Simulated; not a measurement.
## Al3Sc: energy against strain

Al3Sc (L1_2, Pm-3m, 17.314 Å³/atom at rest) under an equal strain ε in the (001) plane with the normal axis free, as in a coherent film. PBE in a plane-wave DFT program (PAW, default set), 420 eV, 14×14×14 Γ-centred mesh, Fermi-Dirac smearing 0.10 eV; ions are relaxed within the symmetry of each cell.

Here s stands for strain and y for E less E0.

| strain (%) | E less E0 (meV/atom) |
|---|---|
| -3.00 | ? |
| -1.20 | 3.16 |
| -0.60 | 0.74 |
| 0.00 | 0.00 |
| 0.60 | 0.85 |
| 1.20 | 3.20 |

Q: Fit y against s with a parabola, and predict the withheld value at s = -3.00.

A: Least squares gives y = 0.000 + 0.0317·s + 2.2083·s². Residuals (row less fit): 0.018, -0.036, 0.000, 0.036, -0.018; standard error 0.040 (degrees of freedom: 2). Twice the quadratic coefficient over the volume, 2 × 2.2083 meV × 10⁴ × 0.1602 / 17.314 Å³, is twice the biaxial elastic modulus of this plane = 409 ± 6 GPa. At the withheld row, y = 0.000 + 0.0317 × (-3.0) + 2.2083 × (-3.0)² = 19.780 meV/atom. The calculation gives 21.35 meV/atom, 1.570 meV/atom above the prediction (7.4 % of the range of y in the table). The row lies outside the fitted rows, so this is an extrapolation. From the scatter of the fitted rows alone, a prediction at this place has a standard error of 0.259 meV/atom, so the miss is 6.1 times that.

One order more, fitted to all 11 runs of the series, follows each within 0.01, so the miss is the next term of a smooth law. In a metal these values are sensitive to mesh and smearing; energies are taken to zero smearing, stresses follow the free energy. Rows are the converged runs of the series near zero and its far end; series whose fitted rows scatter by over a few per cent of the range, as at a crossing or softening among them, aren't shown in this form. Most that stay on the fit to the last digits aren't either.
